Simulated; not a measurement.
Consider the energy of the reaction as written. Reaction: 4 cell B → cell A + 1/2 O2 (gas). Negative: the products are lower in energy.

Cell A: a periodic stack of composition Mg20Fe28O19, 5.57 g/cm³, strained in plane, with a, b and their angle held at those of Fe (bcc, Im-3m); spin state with PBE: parallel moments, net moment 66.3 μB a cell, k-point mesh 6×6×2.
```xyz
67
Lattice="5.6637 0.0000 0.0000 0.0000 5.6637 0.0000 0.0000 0.0000 21.8605" Properties=species:S:1:pos:R:3 pbc="T T T"
Fe     0.0000     0.0000     0.1294
Fe     1.4159     1.4159     1.5180
Fe     0.0000     0.0000     2.9583
Fe     1.4152     1.4152     4.3764
Fe     0.0000     0.0000     5.7849
Fe     1.4089     1.4089     7.2307
Fe     0.0000     0.0000     8.6495
Mg     1.4100     1.4100    10.7052
O      1.4090     1.4090    13.0707
Mg     0.0000     0.0000    13.2001
O      0.0000     0.0000    15.3194
Mg     1.4219     1.4219    15.3098
O      1.4161     1.4161    17.5513
Mg     0.0000     0.0000    17.5409
O      0.0000     0.0000    19.7624
Mg     1.4162     1.4162    19.8127
Fe     0.0000     2.8318     0.1301
Fe     1.4159     4.2478     1.5180
Fe     0.0000     2.8318     2.9593
Fe     1.4152     4.2485     4.3764
Fe     0.0000     2.8318     5.7874
Fe     1.4089     4.2548     7.2307
Fe     0.0000     2.8318     8.6073
O      0.0000     2.8318    10.8998
Mg     1.4100     4.2537    10.7052
O      1.4090     4.2547    13.0707
Mg     0.0000     2.8318    13.0351
O      0.0000     2.8318    15.3203
Mg     1.4219     4.2418    15.3098
O      1.4161     4.2476    17.5513
Mg     0.0000     2.8318    17.5346
O      0.0000     2.8318    19.7634
Mg     1.4162     4.2474    19.8127
Fe     2.8318     0.0000     0.1301
Fe     4.2478     1.4159     1.5180
Fe     2.8318     0.0000     2.9593
Fe     4.2485     1.4152     4.3764
Fe     2.8318     0.0000     5.7874
Fe     4.2548     1.4089     7.2307
Fe     2.8318     0.0000     8.6073
O      2.8318     0.0000    10.8998
Mg     4.2537     1.4100    10.7052
O      4.2547     1.4090    13.0707
Mg     2.8318     0.0000    13.0351
O      2.8318     0.0000    15.3203
Mg     4.2418     1.4219    15.3098
O      4.2476     1.4161    17.5513
Mg     2.8318     0.0000    17.5346
O      2.8318     0.0000    19.7634
Mg     4.2474     1.4162    19.8127
Fe     2.8318     2.8318     0.1327
Fe     4.2478     4.2478     1.5180
Fe     2.8318     2.8318     2.9611
Fe     4.2485     4.2485     4.3764
Fe     2.8318     2.8318     5.7903
Fe     4.2548     4.2548     7.2307
Fe     2.8318     2.8318     8.5728
O      2.8318     2.8318    10.8272
Mg     4.2537     4.2537    10.7052
O      4.2547     4.2547    13.0707
Mg     2.8318     2.8318    13.0294
O      2.8318     2.8318    15.3129
Mg     4.2418     4.2418    15.3098
O      4.2476     4.2476    17.5513
Mg     2.8318     2.8318    17.5427
O      2.8318     2.8318    19.7591
Mg     4.2474     4.2474    19.8127
```

Cell B: a periodic stack of composition Mg5Fe7O5, 5.61 g/cm³, strained in plane, with a, b and their angle held at those of Fe (bcc, Im-3m); spin state with PBE: parallel moments, net moment 16.8 μB a cell, k-point mesh 16×16×2.
```
CELL_PARAMETERS angstrom
      2.83184     0.00000     0.00000
      0.00000     2.83184     0.00000
      0.00000     0.00000    21.84851
ATOMIC_POSITIONS crystal
  Fe 0.00000 0.00000 0.00572
  Fe 0.50000 0.50000 0.06920
  Fe 0.00000 0.00000 0.13527
  Fe 0.50000 0.50000 0.20007
  Fe 0.00000 0.00000 0.26487
  Fe 0.50000 0.50000 0.33093
  Fe 0.00000 0.00000 0.39441
  O  0.00000 0.00000 0.49675
  Mg 0.50000 0.50000 0.49412
  O  0.50000 0.50000 0.59793
  Mg 0.00000 0.00000 0.59822
  O  0.00000 0.00000 0.70007
  Mg 0.50000 0.50000 0.70007
  O  0.50000 0.50000 0.80220
  Mg 0.00000 0.00000 0.80192
  O  0.00000 0.00000 0.90338
  Mg 0.50000 0.50000 0.90601
```

Reference: an isolated O2 molecule (triplet) in a box of 11 × 11 × 13 Å.

Plane-wave PAW calculations with the program, its default PAW set, cutoff 420 eV. The structures are at rest with PBE, within the held lattices. Neutral cells; Fermi-Dirac smearing of at most 0.10 eV in the solids, energies taken to zero width. Larger cells are relaxed from a start prepared with the learned potential CHGNet, on a coarser mesh till forces fall under 0.03 eV/Å, which some starts already meet. A dispersion term (D3(BJ), or D4 for r2SCAN) was computed beside these levels and is taken off wherever the name lacks it. Space groups of crystals are read within 0.01 Å. Static lattices, no vibrational contributions. No structure search was made; lower ones may exist. No Hubbard U is applied. No search over spin orders was made beyond those shown. Values are for these cell sizes. The cells' k-point meshes differ in density, so the last digit is unsettled. Cell A has symmetry P4mm within 0.02 Å and got no random move, so less symmetric positions, which may lie lower, weren't tried. Cell B has symmetry P4/mmm within 0.02 Å and got no random move, so less symmetric positions, which may lie lower, weren't tried.

Task: What value does PBE give?

Result: 5.31 eV, for 4 cell B → cell A + 1/2 O2 (gas).
